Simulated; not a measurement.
**HgSe: biaxial strain −2.50 %, plane normal [111], relaxed out of plane**

Base system: HgSe in the zinc blende structure (space group F-43m, No. 216; a = 6.133 Å). Axes: x, y, z lie along the cube axes.

One thing is altered: biaxial strain −2.50 %, plane normal [111], relaxed out of plane (Cartesian); in-plane vectors clamped, the third vector and the atoms free.

The values are results of plane-wave PAW DFT at the PBEsol level (unnamed code 420 eV), no spin-orbit coupling, not measurements. Γ-centred 9×9×9 mesh, Fermi–Dirac width 0.05 eV.

| quantity | base | changed | shift |
|---|---|---|---|
| volume per atom | 28.83 Å³ | 28.06 Å³ | -0.777 Å³ |
| space group | F-43m (No. 216) | R3m (No. 160) | – |
| shortest interatomic distance | 5.018 bohr | 4.968 bohr | -0.0508 bohr |
| energy relative to the base (free energy F) | 0 meV/atom | +9.5 meV/atom | +9.5 meV/atom |
| pressure (mean of the normal stresses, compression positive) | 0.0 GPa | 1.4 GPa | +1.4 GPa |
| band gap | zero | zero | – |
| out-of-plane strain (rough) | – | +2.36 % | – |
| mean in-plane stress (compression positive) (rough) | – | +2.1 GPa | – |

A case with no gap was solved on a k-mesh chosen for an insulator, which is coarse for it. Without a gap, meshes like the base's 9×9×9 leave anisotropic stresses uncertain by several tenths of a GPa, and small strain energies with them. Spin-orbit coupling, missing from the scalar runs, can matter with Hg. Stability against distortions was not tested. All final runs are without spin polarisation. Zinc blende HgSe is a semimetal with inverted bands in experiment too. In the base run, the zero gap comes from a partly filled threefold level at Γ, which lies above the s-like level.
